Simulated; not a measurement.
The reference is NbN in the rock salt structure (space group Fm-3m, No. 225; a = 4.4112 Å). Axes: x, y, z lie along the cube axes.

Computed with r2SCAN (plane waves to 500 eV, PAW, spin-orbit coupling left out).

Before the change:

| Property | Value |
|---|---|
| Shortest interatomic distance | 2.206 Å |

The change: a free-standing slab of 5 layers (10 atoms, 2 a layer) is cut normal to the z axis, with 15 Å of vacuum and the in-plane cell held at bulk.

### Question
Estimate the effect on the shortest interatomic distance.

### Answer
The shortest interatomic distance falls by 0.137 Å, from 2.206 Å to 2.069 Å.

### Question
How does this affect the excess energy per area of both faces?

### Answer
The excess energy per area of both faces (slab less bulk energy over the cell's area: twice a surface energy) is 2.5 J/m² (uncertain by up to 0.2 J/m²).

The excess energy carries the mismatch between the slab's and the bulk's meshes. Stability against distortions was not tested. All final runs are without spin polarisation.

The program is a quantum-chemistry and plane-wave code.
